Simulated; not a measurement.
Defect: O vacancy in LiTaO3 (R3c), charge state +2. Level of theory: PBE, PAW (plane waves to 420 eV).

120-site cell at the relaxed PBE lattice, the Γ point alone, smearing 0.01 eV, spin-restricted, no finite-size correction. Energies are static. Spin-orbit coupling is left out. The charge state is imposed; whether it is stable for some Fermi level was not computed. Forms of the defect that were not tried may lie lower.

Barriers: single points on a 2×2×2 k-point mesh shifted by half a step along c at the bands' geometries.

The step: a nearby O atom hops onto the vacant site. Atoms about the jump, Cartesian Å from the middle of the jump, before and after:

```tsv
atom	x0	y0	z0	x1	y1	z1
O1	-0.19	1.38	0.02	0.19	-1.38	-0.02
Ta2	-1.01	0.18	-1.23	-0.97	-0.44	-1.23
Li3	-0.79	-0.12	2.93	-0.82	-0.10	2.93
Li4	1.74	1.34	0.64	2.06	1.37	0.82
O5	1.14	-0.10	2.26	1.14	-0.03	2.29
O6	0.76	0.04	-2.21	0.72	0.10	-2.22
O7	2.68	-0.39	-0.01	2.74	-0.33	0.01
O8	-2.40	-0.36	-0.02	-2.42	-0.33	0.02
Ta9	1.98	-1.63	1.48	1.77	-1.59	1.37
O10	-1.83	1.57	2.32	-1.80	1.56	2.26
```

Question: Predict the transition state.

Answer: 
```tsv
atom	x	y	z
O1	0.07	0.05	0.23
Ta2	-1.06	-0.12	-1.23
Li3	-0.74	-0.10	2.08
Li4	1.78	1.29	0.70
O5	1.24	-0.10	2.47
O6	0.68	0.00	-2.41
O7	2.73	-0.36	0.02
O8	-2.60	-0.39	-0.07
Ta9	1.93	-1.55	1.45
O10	-1.85	1.54	2.23
```
It lies 0.80 eV above the start and 0.80 eV above the end. The saddle point's order was not checked.
